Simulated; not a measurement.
**(GaAs)6/(InAs)6 zinc blende (110) superlattice on GaAs (the substrate's cell is 0.1 % off cubic on its mesh, so the two in-plane strains differ)**

A (110) superlattice of 6 layers of GaAs and 6 of InAs (both in the zinc blende type), in-plane lattice that of GaAs; the cell holds Ga6As12In6; the substrate's cell, relaxed on its own mesh, departs from cubic by 0.1 %.

These are PBE (plane waves to 420 eV, PAW) values and carry that method's errors. Scalar-relativistic, without spin–orbit coupling; PBE gaps are too small against experiment. Its k-point mesh 8×6×2, Fermi–Dirac width 0.01 eV.

The period comes out as 26.08 Å and the in-plane lattice vector is 4.064 Å. The strain of bulk InAs held on this lattice, in plane and along the normal is -7.10 and -7.20 %, then +6.36 % and the PBE gap of the superlattice over the mesh and listed points off it is under 0.05 eV, a closing that PBE's small gaps can cause. The band offsets comes out as not given, since the middle of a layer isn't like its bulk (the averaged potential bends, or planes rumple or pair).

```xyz
24
Lattice="4.0642 0.0000 0.0000 0.0000 5.7418 0.0000 0.0000 0.0000 26.0773" Properties=species:S:1:pos:R:3 pbc="T T T"
Ga     0.0000    -0.0449     0.0377
As     2.0321     1.3552     0.0629
Ga     2.0321     2.8094     2.0676
As     0.0000     4.2333     2.0470
Ga     0.0000    -0.0648     4.0776
As     2.0321     1.3675     4.0937
Ga     2.0321     2.8061     6.1244
As     0.0000     4.2384     6.1083
Ga     0.0000    -0.0615     8.1344
As     2.0321     1.3624     8.1550
Ga     2.0321     2.8260    10.1643
As     0.0000     4.2261    10.1391
In     0.0000    -0.0327    12.3365
As     2.0321     1.5808    12.3047
In     2.0321     2.8566    14.6355
As     0.0000     4.4583    14.6685
In     0.0000    -0.0101    16.9898
As     2.0321     1.5875    16.9659
In     2.0321     2.8608    19.2895
As     0.0000     4.4583    19.3134
In     0.0000    -0.0142    21.6438
As     2.0321     1.5875    21.6108
In     2.0321     2.8382    23.9428
As     0.0000     4.4517    23.9746
```
